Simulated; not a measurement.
The starting structures come from a database of crystals and need not be the phases stable at ambient conditions.

 Where the default PAW files enter, the runs use the earlier of the program's two default sets.

## Evanescent states of Cd(InSe2)2 (P-42m, not sure to be the ambient phase, 7 atoms a cell, 29.4 Å³ an atom) along the normal of (100)

Computed with PBEsol (plane waves, PAW).

The gap is the functional's own, uncorrected, and κ follows it; spin-orbit coupling is left out.

Energies count from the valence-band top; κ is the least over a 6×6 mesh across the current.

```json
[
 {"E (eV)": "0.03", "κ (1/Å)": "0.033", "where": "Γ"},
 {"E (eV)": "0.09", "κ (1/Å)": "0.053", "where": "Γ"},
 {"E (eV)": "0.15", "κ (1/Å)": "0.064", "where": "Γ"},
 {"E (eV)": "0.21", "κ (1/Å)": "…", "where": "Γ"},
 {"E (eV)": "0.27", "κ (1/Å)": "…", "where": "Γ"},
 {"E (eV)": "0.33", "κ (1/Å)": "…", "where": "Γ"},
 {"E (eV)": "0.39", "κ (1/Å)": "…", "where": "Γ"},
 {"E (eV)": "0.45", "κ (1/Å)": "…", "where": "Γ"},
 {"E (eV)": "0.51", "κ (1/Å)": "…", "where": "Γ"},
 {"E (eV)": "0.57", "κ (1/Å)": "…", "where": "Γ"},
 {"E (eV)": "0.63", "κ (1/Å)": "…", "where": "Γ"},
 {"E (eV)": "0.69", "κ (1/Å)": "0.061", "where": "Γ"},
 {"E (eV)": "0.75", "κ (1/Å)": "0.048", "where": "Γ"},
 {"E (eV)": "0.81", "κ (1/Å)": "0.028", "where": "Γ"}
]
```

Task: Some entries are withheld; supply them.

Result: 
- 0.21, κ (1/Å): 0.072
- 0.27, κ (1/Å): 0.077
- 0.33, κ (1/Å): 0.080
- 0.39, κ (1/Å): 0.081
- 0.45, κ (1/Å): 0.081
- 0.51, κ (1/Å): 0.079
- 0.57, κ (1/Å): 0.075
- 0.63, κ (1/Å): 0.069
